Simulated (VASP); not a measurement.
**NaI: energy against strain**

NaI (rock salt, Fm-3m, 34.539 Å³/atom and stress up to 0.10 GPa in the relaxed cell, cube axes along x, y and z) under a strain ε along a cube axis (axis z), the other axes held. PBE in VASP (plane waves, PAW), 480 eV, 8×8×8 Γ-centred mesh, Gaussian smearing 0.05 eV; ions are relaxed, or left where forces stay under 0.02 eV/Å, within the symmetry of each cell.

Here s stands for strain and y for E less E0.

```csv
strain (%),E less E0 (meV/atom)
-1.50,1.22
-1.00,0.63
-0.50,0.23
0.00,0.00
0.50,-0.06
1.00,0.04
1.50,0.27
3.00,?
```

Taking a parabola for y over the 7 complete rows: Least squares gives y = 0.002 - 0.3086·s + 0.3305·s². Residuals (row less fit): 0.011, -0.011, -0.009, -0.002, 0.010, 0.016, -0.013; standard error 0.015 (degrees of freedom: 4). Twice the quadratic coefficient over the volume, 2 × 0.3305 meV × 10⁴ × 0.1602 / 34.539 Å³, is the elastic constant C11 = 30.7 ± 0.6 GPa (± standard error of the fit, which holds the terms cut off).

Task: What does the fit predict for y at s = 3.00, and how far is the calculated value from it?

Result: y = 0.002 - 0.3086 × 3.0 + 0.3305 × 3.0² = 2.051 meV/atom. The calculation gives 1.77 meV/atom, 0.281 meV/atom below the prediction (15.4 % of the range of y in the table). The row lies outside the fitted rows, so this is an extrapolation. From the scatter of the fitted rows alone, a prediction at this place has a standard error of 0.056 meV/atom, so the miss is 5.0 times that.

A polynomial of degree 3 through the 12 other runs of the series gives 1.75 there, so most of the miss is curvature that the fit leaves out. Spin-orbit coupling is left out, which can shift these values for the heavy elements here. Rows are the converged runs of the series near zero and its far end, less any whose ions stayed unrelaxed beside relaxed ones; series whose fitted rows scatter by over a few per cent of the range, as at a crossing or softening among them, aren't shown in this form. Most that stay on the fit to the last digits aren't either.
